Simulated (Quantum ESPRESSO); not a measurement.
A user runs Quantum ESPRESSO on BeO (P6_3mc, 4 atoms in the cell) and asks whether the run is sound. The aim is a self-consistent single point with DFT, revPBE, plane waves, PSlibrary PAW (PBE) pseudopotentials.

Cell that was meant: a = 2.7430 Å, b = 2.7430 Å, c = 4.4552 Å, α = 90.00°, β = 90.00°, γ = 120.00°.

Part of the input:

```fortran
    input_dft = 'revpbe'
/
&ELECTRONS
    conv_thr = 1.0d-2
/
ATOMIC_SPECIES
Be     9.0122  Be.pbe-n-kjpaw_psl.1.0.0.UPF
```

The program printed (abridged):

```
     file Be.pbe-n-kjpaw_psl.1.0.0.UPF: wavefunction(s)  2S 2P renormalized
   [... lines left out ...]
        k(    1) = (   0.0000000   0.0000000   0.0000000), wk =   0.0049383
        k(    2) = (   0.0000000   0.0000000   0.1231384), wk =   0.0098765
        k(    3) = (   0.0000000   0.0000000   0.2462767), wk =   0.0098765
   [... 33 lines left out ...]

     Dense  grid:    19819 G-vectors     FFT dimensions: (  30,  30,  50)

     Smooth grid:    10803 G-vectors     FFT dimensions: (  25,  25,  40)

     Initial potential from superposition of free atoms

     starting charge      15.9997, renormalised to      16.0000
     Self-consistent Calculation

     iteration #  1     ecut=    55.00 Ry     beta= 0.70

     total energy              =     -97.52600214 Ry
     estimated scf accuracy    <       0.53013902 Ry

     iteration #  2     ecut=    55.00 Ry     beta= 0.70

     total energy              =     -97.71284802 Ry
     estimated scf accuracy    <       0.28592410 Ry

     iteration #  3     ecut=    55.00 Ry     beta= 0.70

     total energy              =     -97.75554494 Ry
     estimated scf accuracy    <       0.01022036 Ry

     iteration #  4     ecut=    55.00 Ry     beta= 0.70

     total energy              =     -97.76368711 Ry
     estimated scf accuracy    <       0.01702988 Ry

     iteration #  5     ecut=    55.00 Ry     beta= 0.70
     End of self-consistent calculation

     highest occupied, lowest unoccupied level (ev):     5.4328   12.6302

!    total energy              =     -97.76621719 Ry
     estimated scf accuracy    <       0.00035469 Ry

     convergence has been achieved in   5 iterations

     Forces acting on atoms (cartesian axes, Ry/au):

     atom    1 type  1   force =     0.00000000    0.00000000   -0.00104560
     atom    2 type  1   force =    -0.00000000    0.00000000   -0.00104560
     atom    3 type  2   force =     0.00000000    0.00000000    0.00104560
     atom    4 type  2   force =     0.00000000    0.00000000    0.00104560

     Total force =     0.002091     Total SCF correction =     0.000219
     SCF correction compared to forces is large: reduce conv_thr to get better values

          total   stress  (Ry/bohr**3)                   (kbar)     P=       36.80
   0.00024159  -0.00000000   0.00000000           35.54       -0.00        0.00
  -0.00000000   0.00024159   0.00000000           -0.00       35.54        0.00
   0.00000000   0.00000000   0.00026720            0.00        0.00       39.31

   JOB DONE.
```

Problem. Is this run sound? If not, what is wrong?

Solution. The run is not sound. The fault is a convergence threshold that is too loose. A loop that stops early leaves an energy error of second order in the density error, but errors of first order in forces and stress. To fix it, tighten the threshold. The run converged in 5 iterations without an error; against the sound input the free energy goes up by 1.7 meV/atom, the pressure goes from -4.43 to 3.68 GPa, the largest force hardly changes (0.030 to 0.027 eV/Å) and the gap on the mesh goes from 7.183 to 7.197 eV. The full log also holds: “SCF correction compared to forces is large: reduce conv_thr to get better values”.

The sound input it was made from differs as follows (other fixes are possible):
```diff
-    conv_thr = 1.0d-2
+    conv_thr = 1e-8
```

With that input, the run converged in 12 iterations: free energy E − TS -1330.1840 eV; top of the valence band (on the code's own zero) 5.46 eV; gap on the k-point mesh 7.18 eV; pressure -4.43 GPa; largest force (vector length) 0.030 eV/Å (DFT, revPBE, plane waves, PSlibrary PAW (PBE) pseudopotentials).

On the sound input: the starting cell comes from a database of computed structures (which also holds hypothetical and non-ambient phases and stackings), without a prior relaxation at this level. Its lattice was rescaled by a random factor within 2.5 % of one. With a pressure of about -4 GPa the cell is away from its equilibrium volume at this level.
